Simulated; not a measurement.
Here is the system:

```
SiP2
1.0
   -1.93613     4.61990     3.02450
    1.93613    -4.61990     3.02450
    1.93613     4.61990    -3.02450
P Si
4 2
Direct
  0.88924   0.64226   0.53150
  0.38924   0.85774   0.24697
  0.61076   0.14226   0.75303
  0.11076   0.35774   0.46850
  0.75000   0.75000   0.00000
  0.25000   0.25000   0.00000
```

No spin polarisation.

All numbers come from Kohn–Sham DFT with the PBEsol functional, run with PAW and 420 eV plane waves, spin-orbit coupling left out. k-mesh 10×10×10 (Γ-centred); smearing 0.05 eV (Fermi–Dirac).

Question: Predict the width of the top valence band, space group and smallest direct gap.

Answer: 
- Width of the top valence band = 2.23 eV
- Space group = Ibam (No. 72)
- Smallest direct gap = 1.10 eV

Whether these cells are dynamically stable was not tested. The cell was made from SiS2 by this change: S → P; the result is a hypothetical phase, not in the database extracts checked. SiP2 changed shape or symmetry markedly on relaxing and may have left the parent's structure type. No dispersion term is included in the PBEsol runs. A zero or small gap of SiP2 can be the functional's error rather than a property of the material.
